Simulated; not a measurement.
**BeTe, response to strain**

Consider BeTe in the zinc blende structure (space group F-43m, No. 216).

```xyz
2
Lattice="0.0000 2.8318 2.8318 2.8318 0.0000 2.8318 2.8318 2.8318 0.0000" Properties=species:S:1:pos:R:3 pbc="T T T"
Te     4.2477     4.2477     4.2477
Be     0.0000     0.0000     0.0000
```

Cartesian axes are those of the cell as printed.

Strains are applied to the cell and any free atomic positions relax; under biaxial strain the out-of-plane vector relaxes too; under stress the whole cell relaxes.

Calculations: plane-wave PAW DFT at the PBE level (unnamed code 420 eV), no spin-orbit coupling.

For the base:

| Quantity | Value |
|---|---|
| Smallest direct gap | 3.64 eV |

### Question
The aim is a smallest direct gap between 2.79 eV and 2.98 eV. Which of these changes reaches it?
A. uniaxial stress, 1 GPa tension along x
B. biaxial strain −0.90 %, plane normal [111], relaxed out of plane
C. tensor shear ε_yz = −3.44 %
D. uniaxial strain ε_yy = +5.81 %
E. biaxial strain +1.02 %, plane normal [001], relaxed out of plane

### Answer
C, tensor shear ε_yz = −3.44 %. It gives 2.88 eV; biaxial strain +1.02 %, plane normal [001], relaxed out of plane gives 3.55 eV; uniaxial strain ε_yy = +5.81 % gives 3.18 eV; biaxial strain −0.90 %, plane normal [111], relaxed out of plane gives 3.48 eV; uniaxial stress, 1 GPa tension along x gives 3.60 eV. Changes not listed may reach it too

With Te present, leaving out spin-orbit coupling can change the band edges. Beyond what the load breaks, stability against distortions was not tested.
